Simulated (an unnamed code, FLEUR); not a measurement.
A FLEUR input for a self-consistent single point of YbC₂ (I4/mmm, 3 atoms in the cell) (DFT, PBEsol, all-electron FLAPW (FLEUR), scalar-relativistic valence):

Input of the input generator:

```
scf YbC2
&input film=f /
-3.6054557163 3.6054557163 6.0731829221
3.6054557163 -3.6054557163 6.0731829221
3.6054557163 3.6054557163 -6.0731829221
1.0
1.0 1.0 1.0

3
70 0.0000000000 0.0000000000 0.0000000000
6 0.5980800000 0.5980800000 0.0000000000
6 0.4019200000 0.4019200000 0.0000000000

&comp jspins=1 /
&exco xctyp='PBEs' /
&kpt div1=8 div2=8 div3=8 gamma=t /
&end /
```

```xml
<?xml version="1.0" encoding="UTF-8" standalone="no"?>
<fleurInput fleurInputVersion="0.39">
   <comment>
      scf YbC2                                                                                            
   </comment>
   <calculationSetup>
      <cutoffs Kmax="4.7" Gmax="16.4" GmaxXC="16.4" numbands="0"/>
      <scfLoop itmax="60" minDistance="0.00001" maxIterBroyd="15" imix="Anderson" alpha="0.05" precondParam="0.0" spinf="2.0"/>
      <coreElectrons ctail="T" frcor="F" kcrel="0" coretail_lmax="0"/>
      <xcFunctional name="PBEs" relativisticCorrections="F"/>
      <magnetism jspins="1"/>
      <soc l_soc="F" theta="0.0" phi="0.0" spav="F"/>
      <expertModes spex="0" secvar="F"/>
      <geometryOptimization l_f="T" forcealpha="1.0" forcemix="BFGS" epsdisp="0.00001" epsforce="0.00001"/>
      <ldaU l_linMix="F" mixParam="0.05" spinf="1.0"/>
   </calculationSetup>
   <cell>
      <bzIntegration valenceElectrons="32.0" mode="hist" fermiSmearingEnergy="0.00036749">
         <kPointListSelection listName="default-1"/>
         <!-- k-points included here -->
         <xi:include xmlns:xi="http://www.w3.org/2001/XInclude" href="kpts.xml"> </xi:include>
      </bzIntegration>
      <!-- symmetry operations included here -->
      <xi:include xmlns:xi="http://www.w3.org/2001/XInclude" href="sym.xml"> </xi:include>
      <bulkLattice scale="1.0">
         <bravaisMatrix>
            <row-1>   -3.6054557162999998     3.6054557162999998     6.0731829221000000</row-1>
            <row-2>    3.6054557162999998    -3.6054557162999998     6.0731829221000000</row-2>
            <row-3>    3.6054557162999998     3.6054557162999998    -6.0731829221000000</row-3>
         </bravaisMatrix>
      </bulkLattice>
   </cell>
   <atomSpecies>
      <species name="Ytterbium (Yb)" element="Yb" atomicNumber="70">
         <mtSphere radius="2.68" gridPoints="925" logIncrement="0.014"/>
         <atomicCutoffs lmax="10" lnonsphr="8"/>
         <electronConfig flipSpins="F">
            <coreConfig>(1s1/2) (2s1/2) (2p1/2) (2p3/2) (3s1/2) (3p1/2) (3p3/2) (4s1/2) (3d3/2) (3d5/2) (4p1/2) (4p3/2) (4d3/2) (4d5/2)</coreConfig>
            <valenceConfig>(5s1/2) (5p1/2) (5p3/2) (6s1/2) (4f5/2) (4f7/2)</valenceConfig>
         </electronConfig>
         <energyParameters s="6" p="6" d="5" f="4"/>
         <lo type="SCLO" l="0" n="5" eDeriv="0"/>
         <lo type="SCLO" l="1" n="5" eDeriv="0"/>
      </species>
      <species name="Carbon (C)" element="C" atomicNumber="6">
         <mtSphere radius="1.11" gridPoints="385" logIncrement="0.026"/>
         <atomicCutoffs lmax="6" lnonsphr="4"/>
         <electronConfig flipSpins="F">
            <coreConfig>(1s1/2)</coreConfig>
            <valenceConfig>(2s1/2) (2p1/2) (2p3/2)</valenceConfig>
            <stateOccupation state="(2p1/2)" spinUp="0.3333333333333" spinDown="0.3333333333333"/>
            <stateOccupation state="(2p3/2)" spinUp="0.6666666666667" spinDown="0.6666666666667"/>
         </electronConfig>
         <energyParameters s="2" p="2" d="3" f="4"/>
      </species>
   </atomSpecies>
   <atomGroups>
      <atomGroup species="Ytterbium (Yb)">
         <relPos label="                   1">.0000000000 .0000000000 .0000000000</relPos>
         <force calculate="T" relaxXYZ="TTT"/>
      </atomGroup>
      <atomGroup species="Carbon (C)">
         <relPos label="                   2">-.4019200000 -.4019200000 .0000000000</relPos>
         <relPos label="                   3">.4019200000 .4019200000 .0000000000</relPos>
         <force calculate="T" relaxXYZ="TTT"/>
      </atomGroup>
   </atomGroups>
   <output dos="F" band="F" slice="F">
      <checks vchk="F" cdinf="F"/>
      <bandDOS minEnergy="-.5*Htr" maxEnergy="0.5*Htr" sigma="0.015" storeEVData="T"/>
      <vacuumDOS vacdos="F" integ="F" star="F" nstars="0" locx1="0.0" locy1="0.0" locx2="0.0" locy2="0.0" nstm="0" tworkf="0.0"/>
      <unfoldingBand unfoldBand="F" supercellX="1" supercellY="1" supercellZ="1"/>
      <plotting iplot="0" polar="F">
         <plot TwoD="T" vec1="  1.0  0.0  0.0" vec2="  0.0  1.0  0.0" vec3="  0.0  0.0  1.0" zero="  0.0  0.0  0.0" file="plot"/>
      </plotting>
      <chargeDensitySlicing numkpt="0" minEigenval="0.0" maxEigenval="0.0" nnne="0" pallst="F"/>
      <specialOutput eonly="F"/>
      <magneticCircularDichroism mcd="F" energyLo="-10.0" energyUp="0.0"/>
   </output>
  <!-- We include the file relax.xml here to enable relaxations (see documentation) -->
  <xi:include xmlns:xi="http://www.w3.org/2001/XInclude" href="relax.xml"> <xi:fallback/> </xi:include>
</fleurInput>
```

### Question
Write the same calculation as an input for the unnamed code.

### Answer
One input that does it (others would too):

Unnamed-code input:
```yaml
# YbC2
crystal:
  lattice:
    - [-1.907925, 1.907925, 3.213790]
    - [1.907925, -1.907925, 3.213790]
    - [1.907925, 1.907925, -3.213790]
  atoms:
    - { symbol: Yb, position: [0.000000, 0.000000, 0.000000] }
    - { symbol: C, position: [0.598080, 0.598080, 0.000000] }
    - { symbol: C, position: [0.401920, 0.401920, 0.000000] }
kpoints:
  mp_grid: { grid: [8, 8, 8] }
hamiltonian:
  xc: pbesol
  pseudopotentials: { paw: { folder: ./paw }, kind: paw }
scf:
  occupations: { method: fermi_dirac, width: 0.01 eV }
output:
  forces: true
  eigenvalues: true
  stress: true
```

Basis settings and potentials, where a program has them, do not carry over. This input uses DFT, PBEsol, plane waves, PAW files made with PBE.

The starting cell comes from a database of computed structures (which also holds hypothetical and non-ambient phases and stackings), without a prior relaxation at this level.
